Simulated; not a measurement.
A periodic model of amorphous Si₂₄O₄₈Ag₃:

```xyz
75
Lattice="10.4448 0.0000 0.0000 0.0000 10.4448 0.0000 0.0000 0.0000 10.4448" Properties=species:S:1:pos:R:3 pbc="T T T"
Si     8.6405     2.9097    10.0474
Si     9.9913     7.8982     5.6602
Si     3.9812     6.4679     9.7518
Si    10.4351     8.4935     1.7958
Si    10.3180     3.5938     2.2539
Si     0.0198     3.4242     7.5403
Si     4.7214     1.2333     8.5654
Si     4.2862     4.9664     4.5207
Si     5.4399     6.5012     1.9435
Si     2.8409     9.4262     9.3484
Si     3.0658     3.3330     6.6949
Si    10.2256     9.3943     9.9613
Si     4.8291     9.8428     4.1810
Si     1.9354     9.0193     4.2286
Si     2.9568     3.4769     2.3758
Si     9.1650     6.2893     3.3922
Si     2.8073     1.3541     4.3968
Si     9.2049     2.3929     4.9047
Si     7.8146     9.9941     4.4362
Si     6.8519     5.4977     9.8793
Si     7.3732     0.1121     9.5718
Si     6.4677     9.4404     1.9259
Si     8.6755     6.1016     7.5507
Si     7.2410     4.9160     5.0649
O      6.6404     9.7175     0.3330
O      3.5681     8.7431     4.3012
O      2.9532     1.9220     2.8915
O      5.7502     4.3065     4.8813
O      5.1348    10.1478     2.5859
O      3.4593     7.9166     9.0785
O      6.2849     9.5527     4.9177
O      6.2760     7.8736     2.2244
O      3.6142     4.7800     6.0770
O     10.1081     2.5942     3.5406
O      6.6081     5.6669     1.0565
O     10.2226     9.9925     1.0962
O      9.5058     7.4806     7.1687
O      7.6369     5.8920     3.7979
O      9.8466     2.7791     8.9250
O      9.8190     4.9231     7.4973
O      7.7616     9.9873     2.7926
O      5.4507     5.9441     9.1635
O      8.2032     3.6391     5.0067
O      9.9507     5.1331     2.6014
O      1.2855     8.4632     2.7970
O      1.0979     8.4078     5.5092
O      8.3259     1.0280     4.8909
O      9.2326     7.6583     2.5018
O      1.6786     0.1774     4.3212
O      7.4443     3.9656     9.6746
O      1.4219     3.6247     1.7191
O      2.8950     5.3406     9.4081
O      4.2248     3.8607     1.5039
O      2.4067     2.4555     5.4890
O      8.0318     6.3425     9.0448
O      1.6714     3.5242     7.6360
O      7.8943     1.4962    10.2309
O      6.2795     0.4479     8.3744
O      4.2502     0.7465     4.8696
O      8.9138     8.9666     5.0623
O      4.2056     6.8074     0.9122
O      4.8273     6.1296     3.4447
O      8.8131     9.7494     9.1959
O      7.4852     5.7306     6.4753
O      4.2415     2.4306     7.4327
O     10.0951     2.4671     6.2752
O      9.9640     6.5179     4.7898
O      9.3489     3.2109     1.0208
O      1.1497     9.6162     9.0862
O      3.6033     0.0091     8.3094
O     10.4015     7.8367     0.2153
O      2.9858     4.4096     3.7181
Ag     2.3928     3.1027     9.8842
Ag     4.8075     2.3425     0.1627
Ag     1.0606     6.1868     9.8811
```

Computed with PBE, scalar-relativistic without spin-orbit coupling (plane waves to 420 eV, PAW). In the spin-polarised cell the level spacing at the Fermi energy can part levels of unlike spin.

It comes from a melt-quench run on a machine-learned potential (CHGNet), relaxed afterwards by DFT. O atoms were pushed apart under 1.9 Å during the dynamics, to hinder bonds among them. The hot cell started wider than the set density and was brought back towards it in steps. It is the lowest in DFT energy of 2 quenches. It is a model cell: composition and starting density were chosen by hand, and all elements were melted together. No dispersion term was used. Its density started from a set value of 2.57 and ended at 2.57 g/cm³. The simulated quench (nominally 480 K/ps over its main leg) is rapid and tends to freeze in more defects than a deposited or slowly cooled glass has. A cell of this size samples the disorder only roughly. The volume was held where the preparation left it, at a PBE pressure of -0.9 GPa (tension). Stress components on the final sampling reach 3.5 GPa.

Bonds are counted up to Si-Si 2.60 Å, Si-O 1.92 Å, Si-Ag 2.82 Å, O-O 1.58 Å, O-Ag 2.53 Å, Ag-Ag 3.19 Å. Two cations that share two anions don't count as bonded, nor two that share one unless they lie closer than Si-Si 2.38 Å, Si-Ag 2.74 Å, Ag-Ag 3.10 Å.

### Question
Give the coordination numbers, mean bond lengths and angles. Let the angles include bonds and close contacts between cations.

### Answer

```
Quantity                                                                                              Value
---------------------------------  ------------------------------------------------------------------------
Mean coordination of Si by anions  3.92 (2 with 3, 22 with 4); 1 close contacts or bonds to cations besides
Mean coordination of O                                                           2.06 (45 with 2, 3 with 3)
Mean coordination of Ag by anions   1.67 (1 with 1, 2 with 2); 3 close contacts or bonds to cations besides
Mean Si-O bond                                                         1.647 Å (spread 0.029 Å, 94 counted)
Mean O-Ag bond                                                          2.211 Å (spread 0.132 Å, 5 counted)
Mean Ag-Ag close contact                                                2.633 Å (spread 0.000 Å, 1 counted)
Bond angle at Si                                                                   mean 109.5°, spread 7.1°
Bond angle at O                                                                   mean 134.2°, spread 17.9°
Bond angle at Ag                                                                  mean 107.7°, spread 32.1°
```

### Question
Counting bonds and close contacts to cations as well as bonds to anions, which atoms depart from the most common coordination of their element?

### Answer
Si10 has 3 (O70 1.65 Å, O30 1.65 Å, O69 1.72 Å); O52 has 3 (Si3 1.60 Å, Ag75 2.07 Å, Ag73 2.34 Å); O56 has 3 (Si6 1.66 Å, Si11 1.69 Å, Ag73 2.40 Å); O71 has 3 (Si4 1.71 Å, Si12 1.72 Å, Ag75 2.13 Å); Ag75 has 2 (O52 2.07 Å, O71 2.13 Å). Si7 isn't listed, since it has three O neighbours and Ag74 as its fourth.
